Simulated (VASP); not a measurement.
## SnTe: energy against strain

SnTe (rock salt, Fm-3m, 31.034 Å³/atom and stress up to 0.10 GPa in the relaxed cell, cube axes along x, y and z) under an equal strain ε along x and y, with z held. PBEsol in VASP (plane waves, PAW), 480 eV, 8×8×8 Γ-centred mesh, Gaussian smearing 0.05 eV; ions are relaxed, or left where forces stay under 0.02 eV/Å, within the symmetry of each cell.

Here s stands for strain and y for E less E0.

```csv
strain (%),E less E0 (meV/atom)
-1.50,7.11
-1.00,3.26
-0.50,0.91
0.00,0.00
0.50,0.44
1.00,2.16
1.50,5.09
3.00,?
```

Fit y of the 7 rows that show it with a parabola. Least squares gives y = -0.002 - 0.6236·s + 2.7119·s². Residuals (row less fit): 0.075, -0.074, -0.078, 0.002, 0.076, 0.074, -0.074; standard error 0.092 (degrees of freedom: 4). Twice the quadratic coefficient over the volume, 2 × 2.7119 meV × 10⁴ × 0.1602 / 31.034 Å³, is the elastic constants 2(C11 + C12) = 280 ± 4 GPa (± standard error of the fit, which holds the terms cut off).

Question: What does the fit predict for y at s = 3.00, and how far is the calculated value from it?

Answer: y = -0.002 - 0.6236 × 3.0 + 2.7119 × 3.0² = 22.534 meV/atom. The calculation gives 20.43 meV/atom, 2.104 meV/atom below the prediction (10.3 % of the range of y in the table). The row lies outside the fitted rows, so this is an extrapolation. From the scatter of the fitted rows alone, a prediction at this place has a standard error of 0.351 meV/atom, so the miss is 6.0 times that.

A polynomial of degree 3 through the 12 other runs of the series gives 20.39 there, so most of the miss is curvature that the fit leaves out. This level leaves no gap over 0.05 eV at strain 3.00 %. Spin-orbit coupling is left out, which can shift these values for the heavy elements here. SnTe stands in this structure, which distorts at low temperature. Rows are the converged runs of the series near zero and its far end; series whose fitted rows scatter by over a few per cent of the range, as at a crossing or softening among them, aren't shown in this form, nor equations of state whose B0' disagrees with the runs' pressures. Most that stay on the fit to the last digits aren't either.
